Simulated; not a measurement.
**How far PBE and r2SCAN part for LaAlO3, isotropic strain −2.66 %**

Take LaAlO3 (space group R-3c, No. 167; a = 5.412 Å, c = 13.193 Å (hexagonal axes)) as the base.

(Cell as relaxed with PBE.)

Levels (PAW, earlier PAW set): PBE (420 eV, scalar-relativistic without spin-orbit coupling); r2SCAN (500 eV, spin-orbit coupling left out).

Each level relaxes its own structure.

| base | PBE | r2SCAN |
|---|---|---|
| volume per atom | 11.16 Å³ | 10.90 Å³ |
| lattice parameter a | 5.412 Å | 5.367 Å |
| band gap | 4.02 eV | 4.38 eV |

It is then changed as follows: every lattice vector is shortened by 2.66 %; the atoms relax in the strained cell.

```csv
quantity,PBE,r2SCAN
band gap,3.91 eV,4.23 eV
energy relative to the base (free energy F),+44 meV/atom,+47 meV/atom
largest internal atomic displacement,0.068 Å,0.103 Å
```

PBE's band gap lies 0.32 eV below r2SCAN's; PBE's energy relative to the base lies 3.8 meV/atom below r2SCAN's; PBE's largest internal atomic displacement lies 0.0357 Å below r2SCAN's. Neither level is exact; r2SCAN is the comparison here, not a measurement.

Whether these cells are dynamically stable was not tested.
